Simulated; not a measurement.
CsPbCl3, response to strain

Consider CsPbCl3 in the cubic perovskite structure (space group Pm-3m, No. 221).

```yaml
crystal:
  lattice:
    - [5.73565, 0.00000, 0.00000]
    - [0.00000, 5.73565, 0.00000]
    - [0.00000, 0.00000, 5.73565]
  atoms:
    - { symbol: Cs, position: [0.00000, 0.00000, 0.00000] }
    - { symbol: Pb, position: [0.50000, 0.50000, 0.50000] }
    - { symbol: Cl, position: [0.00000, 0.50000, 0.50000] }
    - { symbol: Cl, position: [0.50000, 0.50000, 0.00000] }
    - { symbol: Cl, position: [0.50000, 0.00000, 0.50000] }
```

Cartesian axes are those of the cell as printed.

Strains are applied to the cell and any free atomic positions relax; under biaxial strain the out-of-plane vector relaxes too; under stress the whole cell relaxes.

Calculations: PBE/PAW, no SOC, earlier PAW set.

Notes on the quantities. energy relative to the base: free energy F.

```json
[
 {"change": "base", "gap character": "direct at R", "hole mass": "0.22 mₑ (at R)", "energy relative to the base": "0 meV/atom"},
 {"change": "biaxial strain −0.56 %, plane normal [001], relaxed out of plane", "gap character": "direct at A", "hole mass": "?", "energy relative to the base": "+0.4 meV/atom"},
 {"change": "isotropic strain −1.20 %", "gap character": "direct at R", "hole mass": "0.20 mₑ (at R)", "energy relative to the base": "?"},
 {"change": "uniaxial stress, 2 GPa tension along x", "gap character": "direct at A", "hole mass": "?", "energy relative to the base": "?"}
]
```

Complete the table.


- biaxial strain −0.56 %, plane normal [001], relaxed out of plane, hole mass: 0.22 mₑ out of plane, 0.21 mₑ in plane (at A)
- isotropic strain −1.20 %, energy relative to the base: +3.5 meV/atom
- uniaxial stress, 2 GPa tension along x, hole mass: 0.34 mₑ along x, 0.21 mₑ across (at A)
- uniaxial stress, 2 GPa tension along x, energy relative to the base: +16 meV/atom

With Pb present, leaving out spin-orbit coupling can change the band edges. Effective masses come from finite differences of ±0.01 Å⁻¹. Beyond what the load breaks, stability against distortions was not tested. Many cubic perovskites are stable only at high temperature; tilts and polar distortions were not tested. This is not the structure that CsPbCl3 has at room temperature and ambient pressure. k-point labels follow each cell's own Brillouin zone.
